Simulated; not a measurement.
```yaml
crystal:
  lattice:
    - [11.73190, 0.00041, -0.00090]
    - [0.00041, 11.72096, 0.00009]
    - [-0.00090, 0.00009, 11.73088]
  atoms:
    - { symbol: Ga, position: [0.50585, 0.99132, 0.99175] }
    - { symbol: Ga, position: [0.75727, 0.25817, 0.99440] }
    - { symbol: Ga, position: [0.74298, 0.99234, 0.25879] }
    - { symbol: Ga, position: [0.00626, 0.00733, 0.99413] }
    - { symbol: Ga, position: [0.24348, 0.25667, 0.00422] }
    - { symbol: Ga, position: [0.49311, 0.49377, 0.99402] }
    - { symbol: Ga, position: [0.75147, 0.74883, 0.98465] }
    - { symbol: Ga, position: [0.24346, 0.00669, 0.25492] }
    - { symbol: Ga, position: [0.48534, 0.25087, 0.24978] }
    - { symbol: Ga, position: [0.76460, 0.49837, 0.24865] }
    - { symbol: Ga, position: [0.49768, 0.00097, 0.50295] }
    - { symbol: Ga, position: [0.75107, 0.25028, 0.51400] }
    - { symbol: Ga, position: [0.74558, 0.00716, 0.75409] }
    - { symbol: Ga, position: [0.00095, 0.50119, 0.99864] }
    - { symbol: Ga, position: [0.24419, 0.74281, 0.99487] }
    - { symbol: Ga, position: [0.00536, 0.25750, 0.24381] }
    - { symbol: Ga, position: [0.24993, 0.50164, 0.25099] }
    - { symbol: Ga, position: [0.49734, 0.74747, 0.26367] }
    - { symbol: Ga, position: [0.01366, 0.99912, 0.50052] }
    - { symbol: Ga, position: [0.24987, 0.25203, 0.50179] }
    - { symbol: Ga, position: [0.49214, 0.50650, 0.50701] }
    - { symbol: Ga, position: [0.74507, 0.74236, 0.49692] }
    - { symbol: Ga, position: [0.24500, 0.99362, 0.74349] }
    - { symbol: Ga, position: [0.50411, 0.25757, 0.74360] }
    - { symbol: Ga, position: [0.75078, 0.50146, 0.74895] }
    - { symbol: Ga, position: [0.00785, 0.74408, 0.25572] }
    - { symbol: Ga, position: [0.00123, 0.49902, 0.50185] }
    - { symbol: Ga, position: [0.25004, 0.74907, 0.50147] }
    - { symbol: Ga, position: [0.00171, 0.25138, 0.74922] }
    - { symbol: Ga, position: [0.24917, 0.49826, 0.74902] }
    - { symbol: Ga, position: [0.49838, 0.74933, 0.74791] }
    - { symbol: Ga, position: [0.00531, 0.74197, 0.75457] }
    - { symbol: Sb, position: [0.62476, 0.12666, 0.12340] }
    - { symbol: As, position: [0.88154, 0.37741, 0.12052] }
    - { symbol: Sb, position: [0.87855, 0.12672, 0.37698] }
    - { symbol: As, position: [0.12487, 0.12945, 0.12479] }
    - { symbol: As, position: [0.36865, 0.37750, 0.12474] }
    - { symbol: Sb, position: [0.62537, 0.62359, 0.12350] }
    - { symbol: Sb, position: [0.87782, 0.87333, 0.12333] }
    - { symbol: As, position: [0.37045, 0.12571, 0.37897] }
    - { symbol: Sb, position: [0.62353, 0.37683, 0.37803] }
    - { symbol: As, position: [0.87931, 0.62284, 0.37713] }
    - { symbol: As, position: [0.62271, 0.12614, 0.62736] }
    - { symbol: As, position: [0.87715, 0.37707, 0.62876] }
    - { symbol: As, position: [0.87718, 0.12950, 0.87275] }
    - { symbol: As, position: [0.12517, 0.62153, 0.12492] }
    - { symbol: Sb, position: [0.37190, 0.87304, 0.12667] }
    - { symbol: As, position: [0.12666, 0.37695, 0.37523] }
    - { symbol: As, position: [0.37046, 0.62423, 0.37966] }
    - { symbol: As, position: [0.62013, 0.87189, 0.38263] }
    - { symbol: As, position: [0.12733, 0.12677, 0.62532] }
    - { symbol: As, position: [0.37307, 0.37714, 0.62514] }
    - { symbol: As, position: [0.62273, 0.62427, 0.62665] }
    - { symbol: Sb, position: [0.87598, 0.87354, 0.62633] }
    - { symbol: Sb, position: [0.37327, 0.12665, 0.87189] }
    - { symbol: As, position: [0.62660, 0.37750, 0.87127] }
    - { symbol: As, position: [0.87744, 0.62098, 0.87232] }
    - { symbol: As, position: [0.12957, 0.87299, 0.37661] }
    - { symbol: As, position: [0.12690, 0.62269, 0.62534] }
    - { symbol: As, position: [0.37386, 0.87293, 0.62369] }
    - { symbol: As, position: [0.12355, 0.37711, 0.87451] }
    - { symbol: As, position: [0.37257, 0.62264, 0.87106] }
    - { symbol: As, position: [0.62590, 0.87253, 0.86710] }
    - { symbol: As, position: [0.12476, 0.87271, 0.87305] }
```

The mixing enthalpy is taken against the end members in the zinc blende type, relaxed in the same cell and mesh.

All values below come from PBE (plane waves to 420 eV, PAW). Spin–orbit coupling is left out; with elements this heavy it can move edges by tenths of an eV. Its k-point mesh 2×2×2 shifted by 0.5, 0.5, 0.5, Fermi–Dirac width 0.01 eV.

Give the composition and order of this alloy cell, and its volume, bond lengths, mixing enthalpy and gap.

A 64-atom cell of Ga(As,Sb) started in the zinc blende structure, site fractions As 0.750, Sb 0.250, short-range order 0.00 among the nearest mixed sites of the first mixed sublattice (0 is random, a negative value favours unlike neighbours), space group P1 at the end.
- volume per atom: 25.20 Å³
- As–Ga bonds (within 1.22 times the sum of covalent radii): 2.507 Å on average, from 2.462 to 2.546 (96)
- Ga–Sb bonds (within 1.22 times the sum of covalent radii): 2.642 Å on average, from 2.617 to 2.662 (32)
- mixing enthalpy per site of the mixed sublattice: 36 meV
- departure of the mean lattice parameter from Vegard's line: under 0.15 %, inside the noise of the relaxations
- PBE gap over the mesh and listed points off it: closed or nearly so
